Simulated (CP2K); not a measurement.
CP2K run on TlGeCl3 (Cm, 5 atoms in the cell): relaxation of cell and atoms.

Level of theory: CP2K with LDA (Pade form), GPW, DZVP-MOLOPT-SR-GTH basis, GTH-PADE potentials (GTH_POTENTIALS).

The change in words: atoms on their sites; CUTOFF: 500 Ry → 1000 Ry; EXTRAPOLATION: default → USE_GUESS; MAX_FORCE: default → 0.0004 hartree/bohr; RMS_FORCE: default → 0.0003 hartree/bohr; EXTERNAL_PRESSURE: default → 0 GPa. Reference geometry:
```
TlGeCl3
1.0
    5.30146     0.00000     0.00000
    0.07754     5.30090     0.00000
   -0.07151    -0.07047     5.29437
Tl Ge Cl
1 1 3
Direct
  0.98922   0.98922   0.00042
  0.48050   0.48050   0.53254
  0.02002   0.49696   0.52311
  0.49696   0.02002   0.52311
  0.50313   0.50313   0.99439
```

Reference input (self-consistent single point, DFT LDA (Pade form), GPW, DZVP-MOLOPT-SR-GTH basis, GTH-PADE potentials (GTH_POTENTIALS)): CUTOFF = 500 Ry; REL_CUTOFF = 50 Ry; KPOINTS/SCHEME = MONKHORST-PACK 2 2 2; GAMMA_CENTERED = T; XC_FUNCTIONAL = PADE; Tl/BASIS_SET = DZVP-MOLOPT-SR-GTH-q13; Tl/POTENTIAL = GTH-PADE-q13; Ge/BASIS_SET = DZVP-MOLOPT-SR-GTH-q4; Ge/POTENTIAL = GTH-PADE-q4; Cl/BASIS_SET = DZVP-MOLOPT-SR-GTH-q7; Cl/POTENTIAL = GTH-PADE-q7; METHOD = GPW. This run's input differs from it in these lines:

```diff
@@ -2,3 +2,3 @@
   PROJECT tlgecl3
-  RUN_TYPE ENERGY_FORCE
+  RUN_TYPE CELL_OPT
   PRINT_LEVEL MEDIUM
@@ -14,5 +14,6 @@
       EPS_DEFAULT 1E-10
+      EXTRAPOLATION USE_GUESS
     &END QS
     &MGRID
-      CUTOFF 500
+      CUTOFF 1000
       REL_CUTOFF 50
@@ -66,3 +67,3 @@
       SCALED
-      Tl       0.98921600     0.98921600     1.00042400
+      Tl       0.98909000     0.98909000     0.99098000
       Ge       0.48050000     0.48050000     0.53254000
@@ -92,2 +93,20 @@
 &END FORCE_EVAL
+&MOTION
+  &CELL_OPT
+    OPTIMIZER BFGS
+    MAX_ITER 60
+    MAX_FORCE 4E-4
+    RMS_FORCE 3E-4
+    EXTERNAL_PRESSURE [GPa] 0
+    PRESSURE_TOLERANCE [bar] 200
+  &END CELL_OPT
+  &PRINT
+    &CELL ON
+    &END CELL
+    &RESTART OFF
+    &END RESTART
+    &RESTART_HISTORY OFF
+    &END RESTART_HISTORY
+  &END PRINT
+&END MOTION
```

Output, abridged:

```
 SCF WAVEFUNCTION OPTIMIZATION

  Step     Update method      Time    Convergence         Total energy    Change
     1 NoMix/Diag. 0.30E+00      -     2.46732139       -98.9131906523 -9.89E+01
     2 Broy./Diag. 0.30E+00      -     0.06466116       -98.4259885706  4.87E-01
     3 Broy./Diag. 0.30E+00      -     0.05972048       -98.9528397312 -5.27E-01
     4 Broy./Diag. 0.30E+00      -     0.01352486       -99.0931152307 -1.40E-01
     5 Broy./Diag. 0.30E+00      -     0.00587324       -98.9849726574  1.08E-01
     6 Broy./Diag. 0.30E+00      -     0.00181928       -99.0289150037 -4.39E-02
   [... 5 lines left out ...]
    12 Broy./Diag. 0.30E+00      -     0.00000054       -99.0339540635 -3.03E-05
    13 Broy./Diag. 0.30E+00      -     0.00000013       -99.0339499003  4.16E-06
    14 Broy./Diag. 0.30E+00      -     0.00000014       -99.0339489465  9.54E-07
    15 Broy./Diag. 0.30E+00      -     0.00000002       -99.0339484813  4.65E-07
  *** SCF run converged in    15 steps ***

  Overlap energy of the core charge distribution:               0.00000000017672
  Self energy of the core charge distribution:               -196.17970361059693
  Core Hamiltonian energy:                                     50.17414380813371
  Hartree energy:                                              63.13878404092944
   [... lines left out ...]
  Total energy:                                               -99.03394848134974
  Total energy:                                               -99.03459022845043
 OPT| Pressure deviation [bar]                                 -11664.8880066504
 OPT| Pressure tolerance [bar]                                    200.0000000000
 OPT| Pressure is converged                                                   NO
  Total energy:                                               -99.05545744522064
   [... lines left out ...]
 OPT| RMS gradient is converged                                               NO
 OPT|
 OPT| Pressure deviation [bar]                                  -3741.0419191691
 OPT| Pressure tolerance [bar]                                    200.0000000000
 OPT| Pressure is converged                                                   NO
 OPT| **************************************************************************
 OPT| Estimated peak process memory after this step [MiB]                   1397

 *** MAXIMUM NUMBER OF OPTIMIZATION STEPS REACHED ***
 ***        EXITING GEOMETRY OPTIMIZATION         ***

 write_final_structure: Optimization not yet converged, writing XYZ file anyway:
  tlgecl3-FINAL-1_60.xyz

 write_final_structure: Optimization not yet converged, writing CIF file anyway:
  tlgecl3-FINAL-1_60.cif

 write_final_structure: Done!
```

The relaxation ended unconverged. 

The starting cell comes from a database of computed structures (which also holds hypothetical and non-ambient phases and stackings), without a prior relaxation at this level. Its lattice was rescaled by up to half a per cent. Values carry the incompleteness of an atom-centred basis.

Cost on one core of a shared machine: roughly 10 min.
